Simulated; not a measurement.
Step 1 of the relaxation of Al interstitial in bulk hexagonal BN (AA'), charge +1: positions (Å) and forces (eV/Å). All values below come from PBE-D3(BJ), PAW (plane waves to 420 eV). 2×2×3 Γ-centred k-points, no spin polarisation. The relaxation began from the geometry relaxed at the charge before, with small random moves. Other starts of this defect can end lower.

```
65
Lattice="10.0258 0.0000 0.0000 -5.0129 8.6826 0.0000 0.0000 0.0000 6.6210" Properties=species:S:1:pos:R:3:forces:R:3 pbc="T T T"
B     -0.0814     1.4974     1.8135    1.6074    1.2093   -0.2591
B      1.3589     0.6895     4.8323   -1.4573    1.6447   -0.0424
N      0.0890     1.4551     4.8681   -1.0217   -1.6968    0.0554
N      1.1941     0.8028     1.8251   -0.6516   -1.4478   -1.0400
B     -1.3231     3.6887     1.6887    0.5436   -0.6939   -0.0893
B      0.0413     2.8811     4.9661    1.7932    0.2867   -0.1992
N     -1.1829     3.5980     4.9597   -0.7803    0.3213    0.0380
N     -0.0659     2.9386     1.6969   -0.3788    0.7685    0.2534
B     -2.5728     5.8566     1.6992    0.5780   -0.1854    0.2331
B     -1.1795     5.0410     4.9165    0.1948   -0.0086    0.0208
N     -2.4318     5.7710     4.8023   -0.0066   -1.0551   -0.0501
N     -1.3183     5.1222     1.6812   -0.2418    0.5104   -0.0478
B     -3.8977     7.9790     1.6552    1.3006    1.5183    2.2212
B     -2.4180     7.1793     4.7752   -0.0203    2.0024    0.1103
N     -3.6871     7.9584     4.7120   -0.5634   -2.3018    0.0820
N     -2.5751     7.3066     1.7338   -1.0382   -0.9075   -0.7433
B      2.4629     1.5255     1.7123   -1.1052   -0.5275    0.0204
B      3.8379     0.6997     4.9487   -0.6769    0.2464    0.0608
N      2.5539     1.4160     4.9567    1.9260    0.5577   -0.0114
N      3.6873     0.7896     1.6613    0.5265   -0.2666   -0.0210
B      1.1810     3.6855     1.7157   -0.0330   -0.7119   -0.1407
B      2.5753     2.8774     4.9595   -0.4600   -0.3389    0.0865
N      1.3277     3.6000     4.9733   -0.5206    0.2161    0.0262
N      2.4377     2.9555     1.7057    0.1866    0.6322    0.1049
B     -0.0699     5.8500     1.6861    0.1268    0.0670    0.0585
B      1.3251     5.0485     4.9521   -0.2795   -0.6229    0.0681
N      0.0686     5.7664     4.9642    0.0460    0.1559   -0.0162
N      1.1838     5.1258     1.7216   -0.1987    0.1106    0.0219
B     -1.3354     8.0199     1.6744    0.7524    0.5553   -0.0647
B      0.0677     7.2120     4.9686    0.0106    0.1183   -0.0692
N     -1.1857     7.9393     4.9130    0.0291   -0.5805   -0.0125
N     -0.0638     7.3011     1.6695   -0.4383   -0.1833   -0.0120
B      4.9434     1.5146     1.6581    0.1443   -0.2940   -0.0355
B      6.3446     0.7054     5.0025   -0.5280    0.0303    0.0320
N      5.0854     1.4226     4.9883    0.1494    0.3015    0.0092
N      6.1998     0.7893     1.6902    0.6321    0.0181    0.0393
B      3.6875     3.6836     1.7099    0.0637   -0.4655   -0.1826
B      5.0913     2.8784     4.9454   -0.2567   -0.3621   -0.0100
N      3.8307     3.6008     4.9289    0.3333    0.1090   -0.0485
N      4.9456     2.9581     1.6516   -0.0512    0.4565    0.0759
B      2.4299     5.8377     1.8036   -0.1871   -0.4638    0.0411
B      3.8331     5.0355     4.8224   -0.2931   -0.0091    0.0606
N      2.5761     5.7706     4.8885    0.3037   -0.4811   -0.0559
N      3.6748     5.1191     1.7931    1.2084    1.1110   -0.6433
B      1.1828     8.0188     1.7160    0.2383    0.3769    0.1459
B      2.5446     7.1931     4.8913    0.6606    0.5937    0.1407
N      1.3331     7.9389     4.9938   -0.3538   -0.0770   -0.0276
N      2.4434     7.2704     1.8627    0.8738    1.4307   -0.2139
B      7.4699     1.5406     1.7282   -1.3500   -1.1129   -0.2203
B      8.8321     0.7312     4.8777    0.7776    0.0408    0.4203
N      7.5781     1.4486     5.0186    0.8296   -1.1110   -0.3092
N      8.7061     0.8122     1.8244   -0.1106   -2.5629    0.3024
B      6.1901     3.6976     1.6650    0.2104   -1.0047   -0.1234
B      7.5898     2.8744     4.9654    0.1497    0.6466    0.0470
N      6.3446     3.5997     4.9111   -0.3033    0.3685   -0.0933
N      7.4553     2.9546     1.6732   -0.3769    1.2306    0.0619
B      4.9510     5.9093     1.6775   -0.6878   -0.6693    1.8398
B      6.3491     5.0345     4.7648    0.3085   -0.2164    0.2648
N      5.1030     5.7898     4.7231   -0.6882    0.2641    0.0287
N      6.1969     5.1344     1.6966    0.0364    0.8251   -0.3466
B      3.7106     8.0131     1.9907   -1.3138    0.8083    0.2483
B      5.0357     7.2402     4.0655    1.1123    0.0406    0.6665
N      3.8590     7.9024     4.8613   -0.4850    0.9752   -0.1706
N      4.9840     7.3027     2.4885   -0.9419   -0.4151   -0.4428
Al     0.0999    -1.5149    -0.2908    0.1456    0.2252   -2.1432
```

The cell's energy here lies 1.12 eV above the relaxed end, reached after 9 steps.
